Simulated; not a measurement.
Input and output of a zone-centre phonon calculation for WSe2 (P6_3/mmc, 6 atoms in the cell).

Method: PBEsol, PAW files made with PBE (plane waves).

```
WSe2
1.0
    1.64820    -2.85477     0.00000
    1.64820     2.85477     0.00000
    0.00000     0.00000    13.02480
W Se
2 4
Direct
  0.33333   0.66667   0.25000
  0.66667   0.33333   0.75000
  0.33333   0.66667   0.87900
  0.66667   0.33333   0.37900
  0.66667   0.33333   0.12100
  0.33333   0.66667   0.62100
```

Reference input (self-consistent single point, DFT, PBEsol, plane waves, PAW files made with PBE): basis.ecutwfc = 30.9 Ry; kpoints.mp_grid.grid = 9 9 2; hamiltonian.xc = pbesol; hamiltonian.pseudopotentials = {kind: paw} (the program's default PAW files); scf.occupations.method = fermi_dirac; scf.occupations.width = 0.0037 Ry. This run's input differs from it in these lines:

Input:
```diff
@@ -13,3 +13,3 @@
 basis:
-  ecutwfc: 30.9 Ry
+  ecutwfc: 15.4 Ry
 kpoints:
@@ -20,7 +20,7 @@
 scf:
-  occupations: { method: fermi_dirac, width: 0.0037 Ry }
-output:
-  forces: true
-  eigenvalues: true
-  stress: true
+  occupations: { method: fixed }
+phonons:
+  method: dfpt
+  dielectric: true
+  rigid_motions: translations
```

Output, abridged:

```
SCF iter   1: F=—  HF=-42205.656153 eV  |F-HF|=—  |Δ(HF+E_count)|=         —  Δρ=4.07e-2  dr2=4.84e0  ethr=3.10e-3  ⟨swp⟩=4.0  Hψ=9106  notcnv=0  defer=240
all-band conjugate gradients solve this SCF's bands
preconditioner: auto → Resta (q_TF=auto, 2.601 Å⁻¹)
SCF iter   2: F=—  HF=-42203.249115 eV  |F-HF|=—  |Δ(HF+E_count)|=    2.41e0  Δρ=2.50e-2  dr2=1.00e0  ethr=3.10e-3  ⟨swp⟩=2.0  Hψ=5670  notcnv=0  defer=288
   [... lines left out ...]
SCF iter   8: F=—  HF=-42202.809598 eV  |F-HF|=—  |Δ(HF+E_count)|=   4.19e-6  Δρ=8.68e-6  dr2=1.24e-7  ethr=3.28e-9  ⟨swp⟩=2.0  Hψ=3604  notcnv=0  defer=118
SCF iter   9: F=—  HF=-42202.809598 eV  |F-HF|=—  |Δ(HF+E_count)|=   1.53e-7  Δρ=1.83e-6  dr2=4.12e-9  ethr=1.35e-10  ⟨swp⟩=2.0  Hψ=3516  notcnv=0  defer=118
SCF iter  10: F=—  HF=-42202.809598 eV  |F-HF|=—  |Δ(HF+E_count)|=   4.63e-9  Δρ=3.28e-7  dr2=2.01e-10  ethr=4.48e-12  ⟨swp⟩=2.0  Hψ=3562  notcnv=0  defer=118
SCF iter  11: F=-42202.809598 eV  HF=-42202.809598 eV  |F-HF|=7.28e-12  |Δ(HF+E_count)|=  8.73e-11  Δρ=1.00e-7  dr2=1.72e-11  ethr=1.00e-12  ⟨swp⟩=12.0  Hψ=12375  notcnv=0
SCF 1 converged in 11 iterations: F = -42202.809598 eV  dr2 = 1.72e-11
DFPT response loops at Γ: preconditioner auto → none (the input reference at scf.mixing.eps_inf says where Resta's filter doesn't serve); β = 0.50 …
── the response to a field inside a basis, on 10×10×2 k-points: an SCF that follows is theirs, and a resumed run solves both again ──
Crystal: 6 atoms, lattice volume = 122.569 Å³
Bands: 47, of which v1, the nominal top of the filled ones, is band 46 counted from 1 (45 counted from 0)
k-points: 30 of 200 (irreducible under 8 space group operations)
Initial density: handed on by an earlier stage of this run
Initial wavefunctions: pseudopotential atomic-orbital guess (no wavefunctions were taken with the density)
Eigensolver: Dense (30 Hₖ)
   [... lines left out ...]
WARN: field response: ε∞ stands inside a basis, on 10×10×2 points …
Free energy (F): -42202.809598 eV
Fermi energy:    12.168430 eV
   [... lines left out ...]
        -29.79      1             0.0000
          2.81      2             0.0000
        172.12      2             0.0000
   [... 8 lines left out ...]
  optical modes at Γ + LO–TO along q̂ = [0.0000, 0.0000, 1.0000]:
      ω (cm⁻¹)  modes    IR ((D/Å)²/amu)
        -29.79      1             0.0000
          2.81      2             0.0000
        172.12      2             0.0000
   [... 7 lines left out ...]
```

The run's two SCFs took 19 iterations together, 11 of them in the first.

Summary of the result:
Free energy E − TS (on the zero of these files): -42202.8096 eV
Top of the valence band (on the code's own zero): 12.17 eV
Gap on the k-point mesh: 1.09 eV
Zone-centre frequencies (cm⁻¹; negative means imaginary): -30, 0, 0, 0, 3, 3, 172, 172, 174, 174, 236, 240, 245, 245, 246, 246, 304, 306
ε∞ at this k-point mesh, which may be far from converged in small-gap cells (xx, yy, zz): 15.2, 15.2, 7.46
Born charges at this mesh (mean of the diagonal, e): W -1.04, W -1.04, Se 0.52, Se 0.52, Se 0.52, Se 0.52

The starting cell has typed, rounded lattice constants, without a prior relaxation at this level. Its lattice was rescaled by up to half a per cent. Spin-orbit coupling is off. The cutoff lies below the one recommended for these files. With so low a cutoff and unrelaxed atoms, the imaginary mode at -30 cm⁻¹ and the pair at 3 cm⁻¹, in which whole layers move against each other, can't be trusted and are no sign that 2H-WSe2 is unstable. The frequencies listed for the zone centre hold no LO-TO term.

Cost on one core of a shared machine: roughly 5 min.
